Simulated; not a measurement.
Consider the energy of one form of SiO2 over another. The value is E(A) − E(B), in meV per atom.

A: SiO2 (Pbcn), 12 atoms in the cell, k-point mesh 8×8×8 on the run's own vectors.
```
O2Si
1.0
   -4.11406     0.00000     0.00000
    0.00000     0.00000    -4.52551
    0.00000    -5.08087     0.00000
Si O
4 8
Direct
  0.50000   0.25000   0.65190
  0.50000   0.75000   0.34810
  0.00000   0.75000   0.84810
  0.00000   0.25000   0.15190
  0.73092   0.42011   0.38239
  0.26908   0.57989   0.61761
  0.76908   0.92011   0.11761
  0.23092   0.07989   0.88239
  0.23092   0.57989   0.11761
  0.76908   0.42011   0.88239
  0.26908   0.07989   0.38239
  0.73092   0.92011   0.61761
```

B: SiO2 (quartz, P3₁21), 9 atoms in the cell, k-point mesh 12×12×6 on the run's own vectors.
```cif
data_O6Si3
_chemical_formula_sum 'Si3 O6'
_space_group_name_H-M_alt 'P3121'
_space_group_IT_number 152
_space_group_name_Hall 'P 31 2"'
_cell_length_a 5.01715
_cell_length_b 5.01715
_cell_length_c 5.50651
_cell_angle_alpha 90.000
_cell_angle_beta 90.000
_cell_angle_gamma 120.000
loop_
_atom_site_label
_atom_site_type_symbol
_atom_site_symmetry_multiplicity
_atom_site_Wyckoff_symbol
_atom_site_fract_x
_atom_site_fract_y
_atom_site_fract_z
_atom_site_occupancy
Si1 Si 3 a 0.52399 0.52399 0.00000 1
O1 O 6 c 0.41435 0.25672 0.20620 1
```

All numbers come from an electronic-structure code, plane waves with PAW, its PAW set soft_1, cutoff 420 eV, 500 eV for r2SCAN. The structures are at rest with PBE; other levels are single points on them. HSE06 runs on coarser k-point meshes, mended by the PBE difference between the two meshes. Neutral cells; Fermi-Dirac smearing of at most 0.05 eV in the solids, energies taken to zero width. The lattices are those relaxed with PBE, so at other levels the solids can be strained, which adds to the spread. A dispersion term (D3(BJ), or D4 for r2SCAN) was computed beside these levels and is taken off wherever the name lacks it. Nuclei at rest; no vibrational terms. Cells are local rest points, mostly with their start's symmetry. No phonons were computed, so the higher form may be unstable once its symmetry is let go.

### Question
Predict the value from r2SCAN.

### Answer
200 meV/atom for A less B, so SiO2 (quartz, P3₁21) (B) lies lower.

### Question
What do the other levels give, and how wide is the spread?

### Answer
```json
[
 {"Method": "HSE06", "value (meV/atom)": "232", "less r2SCAN": "32"}
]
```

The levels shown span 32 meV/atom, from r2SCAN (200) to HSE06 (232).
